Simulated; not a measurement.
**Run on a (101) slab of AlB2 (cut from a parent of space group no. 191; 9 atoms in the cell): self-consistent single point**

Method: PBE, PAW files (plane waves).

The input file:

Input:
```yaml
# AlB2
crystal:
  lattice:
    - [3.036869, 0.000000, 0.000000]
    - [1.518435, 4.229319, 0.000000]
    - [0.000000, 0.000000, 19.748300]
  atoms:
    - { symbol: Al, position: [0.935777, 0.557757, 0.440068] }
    - { symbol: Al, position: [0.629127, 0.171059, 0.542801] }
    - { symbol: Al, position: [0.322476, 0.784360, 0.645539] }
    - { symbol: B, position: [0.524653, 0.380006, 0.354461] }
    - { symbol: B, position: [0.653553, 0.122207, 0.422948] }
    - { symbol: B, position: [0.218002, 0.993307, 0.457194] }
    - { symbol: B, position: [0.346902, 0.735508, 0.525681] }
    - { symbol: B, position: [0.911352, 0.606609, 0.559927] }
    - { symbol: B, position: [0.040251, 0.348810, 0.628414] }
kpoints:
  mp_grid: { grid: [15, 15, 1] }
hamiltonian:
  xc: pbe
  pseudopotentials: { paw: { folder: ./paw }, kind: paw }
efield:
  axis: 3
  dipole_correction: true
scf:
  occupations: { method: cold, width: 0.136 }
output:
  forces: true
  eigenvalues: true
```

Log, with long lists cut:

```
WARN the atoms were moved onto the symmetric positions of the space group found under crystal.symmetry.tolerance 1.0e-5 (fractional …
WARN basis.ecutwfc = 420 eV, the default
WARN dft: RAYON_NUM_THREADS=1 ignored (pool sized by the plan → 1); use --threads N
Pseudopotentials: kind: paw
Pseudopotential: Al, paw, valence charge 3
Pseudopotential: B, paw, valence charge 3
Crystal: 9 atoms, lattice volume = 253.645 Å³
Basis set: ecut = 420 eV, 4951 PW (Γ), exchange–correlation on 48×64×270 points (8 copies of the dense FFT grid, shifted against one another)
Bands: 23, of which v1, the nominal top of the filled ones, is band 14 counted from 1 (13 counted from 0)
Symmetry: 2 space group operations
Space group: Cm (ITA 8), of the structure as read, at distance tolerance 6.3e-5 Å
k-points: 64 of 225 (time reversal used)
Initial density: superposition of atomic densities (neutral atoms: chi_scale 0, normalization atom)
Initial wavefunctions: pseudopotential atomic-orbital guess
Eigensolver: davidson
Functional: x = pbe(κ = 0.804, μ = 0.2195149727645171), c = pbe(β = 0.06672455060314922)
SCF iter   1: F=—  HF=-2548.137418 eV  |F-HF|=—  |Δ(HF+E_count)|=         —  Δρ=5.21e-2  dr2=2.36e1  ethr=3.10e-3  p=-0.000 e·Å  D=-7.98e-10 V/Å  ΔV_dip=0.00 eV  dr2_dipole=6.01e-1  V_vac-E_F(+/−)=8.02/8.02 eV  ⟨swp⟩=8.1  Hψ=10255  notcnv=0
all-band conjugate gradients solve this SCF's bands
efield: sawtooth ramp at fractional position 0.9500 (placed from the atoms, in the widest stretch of the axis that holds none …
preconditioner: auto → LDOS
SCF iter   2: F=—  HF=-2544.884551 eV  |F-HF|=—  |Δ(HF+E_count)|=    3.25e0  S|Δr|=    0.00e0  Δρ=3.66e-2  dr2=1.92e1  ethr=3.10e-3  p=0.245 e·Å  D=1.75e-1 V/Å  ΔV_dip=-3.45 eV  dr2_dipole=1.51e0  V_vac-E_F(+/−)=1.29/4.75 eV  ⟨swp⟩=7.1  Hψ=5277  [...]
SCF iter   3: F=—  HF=-2542.513956 eV  |F-HF|=—  |Δ(HF+E_count)|=    2.37e0  S|Δr|=    0.00e0  Δρ=6.15e-3  dr2=3.21e-1  ethr=3.10e-3  p=0.117 e·Å  D=8.32e-2 V/Å  ΔV_dip=-1.64 eV  dr2_dipole=3.93e-2  V_vac-E_F(+/−)=4.54/6.18 eV  ⟨swp⟩=5.2  Hψ=4597  [...]
SCF iter   4: F=—  HF=-2542.464199 eV  |F-HF|=—  |Δ(HF+E_count)|=   4.98e-2  S|Δr|=    0.00e0  Δρ=1.53e-3  dr2=1.37e-2  ethr=1.19e-3  p=0.131 e·Å  D=9.32e-2 V/Å  ΔV_dip=-1.84 eV  dr2_dipole=2.13e-3  V_vac-E_F(+/−)=4.11/5.95 eV  ⟨swp⟩=2.4  Hψ=2396  [...]
SCF iter   5: F=—  HF=-2542.464860 eV  |F-HF|=—  |Δ(HF+E_count)|=   6.61e-4  S|Δr|=    0.00e0  Δρ=5.37e-4  dr2=1.53e-3  ethr=5.09e-5  p=0.134 e·Å  D=9.57e-2 V/Å  ΔV_dip=-1.89 eV  dr2_dipole=1.51e-7  V_vac-E_F(+/−)=4.00/5.89 eV  ⟨swp⟩=2.1  Hψ=2165  [...]
SCF iter   6: F=—  HF=-2542.464720 eV  |F-HF|=—  |Δ(HF+E_count)|=   1.40e-4  S|Δr|=    0.00e0  Δρ=1.76e-4  dr2=1.91e-4  ethr=5.66e-6  p=0.133 e·Å  D=9.49e-2 V/Å  ΔV_dip=-1.87 eV  dr2_dipole=7.09e-7  V_vac-E_F(+/−)=4.02/5.89 eV  ⟨swp⟩=2.9  Hψ=2718  [...]
SCF iter   7: F=—  HF=-2542.464715 eV  |F-HF|=—  |Δ(HF+E_count)|=   5.39e-6  S|Δr|=    0.00e0  Δρ=5.15e-5  dr2=1.16e-5  ethr=7.06e-7  p=0.132 e·Å  D=9.44e-2 V/Å  ΔV_dip=-1.86 eV  dr2_dipole=5.46e-7  V_vac-E_F(+/−)=4.02/5.89 eV  ⟨swp⟩=2.7  Hψ=2065  [...]
SCF iter   8: F=—  HF=-2542.464689 eV  |F-HF|=—  |Δ(HF+E_count)|=   2.57e-5  S|Δr|=    0.00e0  Δρ=1.76e-5  dr2=1.65e-6  ethr=4.31e-8  p=0.132 e·Å  D=9.42e-2 V/Å  ΔV_dip=-1.86 eV  dr2_dipole=2.20e-7  V_vac-E_F(+/−)=4.02/5.88 eV  ⟨swp⟩=2.4  Hψ=2345  [...]
SCF iter   9: F=—  HF=-2542.464689 eV  |F-HF|=—  |Δ(HF+E_count)|=   4.54e-7  S|Δr|=    0.00e0  Δρ=4.58e-6  dr2=1.59e-7  ethr=6.13e-9  p=0.132 e·Å  D=9.41e-2 V/Å  ΔV_dip=-1.86 eV  dr2_dipole=3.60e-8  V_vac-E_F(+/−)=4.02/5.88 eV  ⟨swp⟩=2.7  Hψ=1989  [...]
SCF iter  10: F=-2542.464689 eV  HF=-2542.464689 eV  |F-HF|=2.38e-9  |Δ(HF+E_count)|=   7.26e-8  S|Δr|=    0.00e0  Δρ=1.39e-6  dr2=1.32e-8  ethr=3.70e-10  p=0.132 e·Å  D=9.41e-2 V/Å  ΔV_dip=-1.86 eV  dr2_dipole=4.34e-9  V_vac-E_F(+/−)=4.02/5.88 eV  [...]
SCF 1 converged in 10 iterations: F = -2542.464689 eV  dr2 = 1.32e-8
SCF converged after 10 iterations
Stability not checked (fill_not_monotonic)
Free energy (F): -2542.464689 eV
Harris-Foulkes:  -2542.464689 eV  (|F-HF|=2.38e-9)
Internal energy: -2542.459991 eV  (E = F + TS)
E sigma→0 (E₀):  -2542.463123 eV
Entropy (-TS):   -0.004698 eV (-0.522 meV/atom)
Fermi energy:    0.031361 eV
Dipole field:    D = 0.094154 V/Å  (p = 0.131979 e·Å, saw-weighted, corrected)
Work function:   Φ+ = 4.0218 eV   Φ− = 5.8812 eV
Levels:          The Fermi level and band energies are counted from a zero that moves with the ramp; work functions are not
--- Per-component energies (eV) ---
  E_band       = -147.040791
  E_kinetic    = 348.784856
  E_local      = -7732.376820  (includes V_loc(G=0)·N_el)
  E_nonlocal   = 78.726907
  E_hartree    = 3746.931081
  E_xc         = -303.552296
  E_vxc        = -310.765513  (∫ρ·V_xc dr)
  E_paw        = -1875.967239  (= ΣΔE_a)
  E_vpaw       = -24.853744  (= ΣTr[D̂ρ^β])
  E_aug_tail   = 0.000024  (compensation charges beyond the density's cutoff)
  E_efield     = 0.006213  (sawtooth field / dipole correction)
  E_vefield    = -0.417275  (∫n·V_field dr)
  E_ewald      = 3194.987283
  E_smearing   = -0.004698  (= −TS)
  E_closure    = -0.000000  (closes the sum)
  Σ components = -2542.464689   (vs F -2542.464689, Δ=0.00e0)
--- Forces (eV/Å), atoms counted from 1 ---
  atom   1  Al     0.00000001     0.08842355    -1.40034096
  atom   2  Al     0.00000001     0.22527472     0.17470553
  atom   3  Al    -0.00000000    -0.00967372    -0.11851074
  atom   4  B     -0.00000004    -0.62631069     2.07579704
  atom   5  B      0.00000003     0.47957708    -0.76767463
  atom   6  B      0.00000001     0.14118806    -0.05802742
  atom   7  B      0.00000003     0.47124346     0.07747171
  atom   8  B     -0.00000003    -0.53434371    -0.28329467
  atom   9  B     -0.00000001    -0.23535352     0.29976856
  max |Σ_I F_I| component: 1.06e-4 eV/Å
--- Band table (eV; the first three rows and the last of 64) ---
  k-point 0: bands = ["-14.2733", "-11.8638", "-9.1585", "-7.1886", "-6.4659", "-5.5547", "-4.5575", "-4.0336", "-3.0714", "-2.6853", "-1.5728", "-1.5558", "-0.8030", "0.8183", "1.3114", "2.1347", "2.8630", "3.5534", "3.5946", "3.7599", "4.4359", [...]
  k-point 1: bands = ["-14.2440", "-11.8423", "-9.1969", "-7.4893", "-6.3746", "-5.5467", "-4.5436", "-3.7804", "-3.0931", "-2.8349", "-1.5610", "-1.4829", "-0.7027", "0.7215", "1.3745", "2.1436", "2.9239", "3.4846", "3.6134", "3.7773", "4.5254", [...]
  k-point 2: bands = ["-14.1565", "-11.7818", "-9.3495", "-7.8910", "-6.6311", "-5.4156", "-4.2273", "-3.5325", "-3.1515", "-2.9703", "-1.5316", "-1.2899", "-0.5753", "0.6205", "1.4881", "2.1714", "3.0329", "3.3742", "3.6624", "3.8536", "4.7093", [...]
  k-point 63: bands = ["-10.5276", "-10.3158", "-9.2963", "-8.1042", "-7.4093", "-6.2351", "-5.3238", "-5.0698", "-3.3876", "-2.9948", "-2.5235", "-1.5012", "-0.7854", "-0.7250", "0.0606", "0.1850", "1.2190", "2.3117", "2.6200", "4.3133", "4.9373", [...]
```

The run converged in 10 iterations.

The starting cell comes from a database of computed structures (which also holds hypothetical and non-ambient phases and stackings), without a prior relaxation at this level. The slab is cut from that crystal, and its faces are unrelaxed. Its lattice was rescaled in the plane by a random factor within 2.5 % of one. Spin polarisation is off, though cut faces can carry moments; the slab shows no gap. Forces in this geometry exceed 1 eV/Å.

Cost on one core of a shared machine: roughly 40 s.
